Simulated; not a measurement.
Consider Be₂C (space group Fm-3m, No. 225).

```yaml
crystal:
  lattice:
    - [0.00000, 2.16425, 2.16425]
    - [2.16425, 0.00000, 2.16425]
    - [2.16425, 2.16425, 0.00000]
  atoms:
    - { symbol: Be, position: [0.25000, 0.25000, 0.25000] }
    - { symbol: Be, position: [0.75000, 0.75000, 0.75000] }
    - { symbol: C, position: [0.00000, 0.00000, 0.00000] }
```

Cartesian axes are those of the cell as printed.

Level of theory: plane-wave PAW DFT at the PBE level (unnamed code 420 eV), no spin-orbit coupling.

For the base:

| Item | Result |
|---|---|
| Smallest direct gap | 4.14 eV |
| Valley order | X along ⟨100⟩ 1.17 eV |
| Electron mass | 0.69 mₑ along k, 0.23 mₑ across (at X) |

Perturbation: the cell is stretched by 1.00 % along z with no lateral relaxation, atoms relaxed at fixed cell.

Question: What happens to the smallest direct gap?

Answer: The smallest direct gap falls by 0.10 eV to 4.04 eV.

Question: Estimate the effect on the valley order.

Answer: The valley order (the lowest conduction-band minima on the path, energy above the VBM, named in the base's zone) goes from X along ⟨100⟩ 1.17 eV to X along [100] 1.09 eV; X along [001] 1.23 eV.

Question: What does the calculation give for the electron mass after the change?

Answer: The electron mass is still 0.69 mₑ along k, 0.23 mₑ across (at X).

The cells carry an imposed strain or load. Masses are band curvatures over ±0.01 Å⁻¹ around the edge. Along k means along the line from Γ to the band edge. Whether these cells are dynamically stable was not tested.
